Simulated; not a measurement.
The reference is KTaO₃ in the cubic perovskite structure (space group Pm-3m, No. 221; a = 3.990 Å).

The values are results of Kohn–Sham DFT with the r2SCAN functional, run with PAW and 500 eV plane waves, spin-orbit coupling left out, not measurements.

Base values:

```
Quantity                               Result
----------------------------  ---------------
Gap between the host's bands          2.63 eV
Gap character                 indirect, R → Γ
```

Now apply this change: 0.445 holes added to each cell, a density of 7.0×10^21 cm⁻³, with a uniform compensating background at fixed cell and a 300 K Fermi–Dirac width.

Question: How does this affect the Fermi level from band edge?

Answer: The Fermi level relative to the doped band's edge (positive inside the band; to 0.05 eV) comes out as +0.20 eV.

Question: Estimate the effect on the gap between the host's bands.

Answer: The gap between the host's bands goes up by 0.255 eV to 2.88 eV.

Question: What does the calculation give for the gap character after the change?

Answer: The gap character stays indirect, R → Γ.

Carriers are added with a uniform compensating background; total energy and stress of such cells depend on the potential's zero and are not compared; many-body gap narrowing is missing at this level. Spin-orbit coupling, missing from the scalar runs, can matter with Ta. Whether these cells are dynamically stable was not tested.
